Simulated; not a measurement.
Base system: PbF$_{2}$ in the fluorite structure (space group Fm-3m, No. 225; a = 5.899 Å). Axes: x, y, z lie along the cube axes.

Calculations: Kohn–Sham DFT with the PBEsol functional, run with PAW and 420 eV plane waves, no spin-orbit coupling.

Base values:

| Item | Value |
|---|---|
| Volume per atom | 17.10 Å³ |
| Pressure | -0.1 kbar |

One thing is altered: biaxial strain −2.08 %, plane normal [111], relaxed out of plane (Cartesian); in-plane vectors clamped, the third vector and the atoms free.

Question: How does this affect the energy relative to the base?

Answer: The energy goes up by 4.6 meV/atom.

Question: What does the calculation give for the volume per atom after the change?

Answer: The volume per atom falls by 0.297 Å³ to 16.81 Å³.

Question: Estimate the effect on the pressure.

Answer: The pressure (mean of the normal stresses, compression positive) grows by 14.04 kbar to 14.0 kbar.

No phonon test of stability was made.
